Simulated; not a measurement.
## Note on Ag wires along [110]

Levels: PBE (plane waves to 420 eV, PAW). Each body is periodic along its axis alone, with about 11 Å of vacuum beside it. Idealised models, cut from the bulk lattice. Each keeps the symmetry and period of its start, and lower forms weren't sought. No spin–orbit coupling.

| atoms a period | period (Å) | width (Å) | energy over the bulk (meV/atom) | ideal conductance (e²/h) |
|---|---|---|---|---|
| 7 | 2.82 | 5.8 | 534 | 12 |
| 9 | 2.83 | 8.2 | 451 | 14 |
| 19 | 2.87 | 11.4 | 308 | – |

The energy over the bulk goes from 534 to 308 meV/atom as the share of surface atoms falls. Spread over a cylinder 2.5 Å wider than the nuclei (energy × atoms / period / circumference), it is a surface energy of 0.8 J/m² for the thinnest wire and 0.7 J/m² for the thickest; edges and the choice of radius enter both.

Modes grow with the section: 12 at 7 atoms a period and 14 at 9, or 4.8 and 4.4 for each atom per Å of length.
